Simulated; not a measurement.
Results of HSE06 form with 10 % exact exchange (plane waves, PAW) for CaZrN2 (R-3m, No. 166, 4 atoms in the cell; start mp-1029267).

Run with plane-wave cutoff 460 eV, 8×8×8 k mesh, Fermi–Dirac smearing 0.01 eV, scalar-relativistic PAW data made under PBE.

Cell (relaxed with PBEsol):

```
CELL_PARAMETERS angstrom
      1.64296     0.94856     5.55596
     -1.64296     0.94856     5.55596
      0.00000    -1.89713     5.55596
ATOMIC_POSITIONS crystal
  Ca 0.00000 0.00000 0.00000
  Zr 0.50000 0.50000 0.50000
  N  0.23853 0.23853 0.23853
  N  0.76147 0.76147 0.76147
```

### Question
Give the computed band gap, smallest direct gap on the k points sampled and direct gap at Γ.

### Answer

band gap: 0.79 eV (on the SCF k mesh)
smallest direct gap on the k points sampled: 1.44 eV
direct gap at Γ: 3.12 eV

Note: cell and atoms aren't relaxed at this level (pressure 4.2 GPa).

Spin–orbit coupling is not included.

The computed numbers hold no vibrational or temperature effects.

A start named mp-… is a Materials Project structure, which need not be a measured phase.
